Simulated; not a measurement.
## A computed series for TaN: response to strain

The parent structure is TaN in the rock salt structure (space group Fm-3m, No. 225; relaxed with 0.1 eV smearing).

```xyz
2
Lattice="0.0000 2.2088 2.2088 2.2088 0.0000 2.2088 2.2088 2.2088 0.0000" Properties=species:S:1:pos:R:3 pbc="T T T"
N      0.0000     0.0000     0.0000
Ta     2.2088     2.2088     2.2088
```

Cartesian axes are those of the cell as printed.

Strains are applied to the cell and any free atomic positions relax; under biaxial strain the out-of-plane vector relaxes too.

Calculations: PBE (plane waves to 420 eV, PAW, no spin-orbit coupling).

Notes on the quantities. pressure: mean of the normal stresses, compression positive; energy relative to the base: free energy F.

| change | pressure | energy relative to the base | shortest interatomic distance |
|---|---|---|---|
| base | 0.0 GPa | 0 meV/atom | 4.174 bohr |
| biaxial strain +0.83 %, plane normal [001], relaxed out of plane | -4.1 GPa | +3.5 meV/atom | 4.161 bohr |
| isotropic strain −0.74 % | … | … | 4.143 bohr |
| isotropic strain +2.24 % | -18.8 GPa | +46 meV/atom | 4.267 bohr |
| tensor shear ε_xz = −0.70 % | 0.0 GPa | +0.4 meV/atom | 4.174 bohr |

Question: Complete the table.

Answer: 
- isotropic strain −0.74 %, pressure: 7.7 GPa
- isotropic strain −0.74 %, energy relative to the base: +5.6 meV/atom

No phonon test of stability was made. The final runs are not spin-polarised. This is not the structure that TaN has at room temperature and ambient pressure.

The program is a first-principles code.
